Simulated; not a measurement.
Pressure series in MgO

Take MgO in the rock salt structure (space group Fm-3m, No. 225; a = 4.254 Å) as the base.

Cell and atoms are relaxed at each pressure.

Computed with PBE (plane waves to 420 eV, PAW, without spin-orbit coupling).

Notes on the quantities. hole mass: degenerate bands, along [100].

```
variant              density   electron mass                   hole mass  band gap
----------------  ----------  --------------  --------------------------  --------
base              3.48 g/cm³  0.34 mₑ (at Γ)    0.38, 2.2, 2.2 mₑ (at Γ)   4.46 eV
pressure −2 GPa   3.43 g/cm³  0.34 mₑ (at Γ)                         n/a   4.33 eV
pressure −1 GPa   3.45 g/cm³  0.33 mₑ (at Γ)    0.38, 2.2, 2.2 mₑ (at Γ)   4.40 eV
pressure 3 GPa    3.55 g/cm³  0.34 mₑ (at Γ)    0.39, 2.1, 2.1 mₑ (at Γ)   4.64 eV
pressure 7 GPa    3.63 g/cm³             ___    0.39, 2.1, 2.1 mₑ (at Γ)   4.87 eV
pressure 15 GPa   3.78 g/cm³  0.37 mₑ (at Γ)    0.41, 2.1, 2.1 mₑ (at Γ)   5.30 eV
pressure 30 GPa   4.03 g/cm³  0.39 mₑ (at Γ)    0.42, 2.0, 2.0 mₑ (at Γ)       ___
pressure 50 GPa   4.31 g/cm³  0.42 mₑ (at Γ)                         ___   6.76 eV
pressure 75 GPa   4.61 g/cm³  0.44 mₑ (at Γ)    0.45, 1.8, 1.8 mₑ (at Γ)   7.60 eV
pressure 100 GPa  4.87 g/cm³  0.47 mₑ (at Γ)    0.45, 1.8, 1.8 mₑ (at Γ)   8.33 eV
```

**Question.** Some entries are withheld; estimate them.

**Answer.** 
- pressure 7 GPa, electron mass: 0.35 mₑ (at Γ)
- pressure 30 GPa, band gap: 5.98 eV
- pressure 50 GPa, hole mass: 0.43, 1.9, 1.9 mₑ (at Γ)

Load acts through the strain it causes; cell and atoms are relaxed under it. Masses are band curvatures over ±0.01 Å⁻¹ around the edge. Whether these cells are dynamically stable was not tested. No other phases were tried under pressure.

The program is a code for electronic structure.
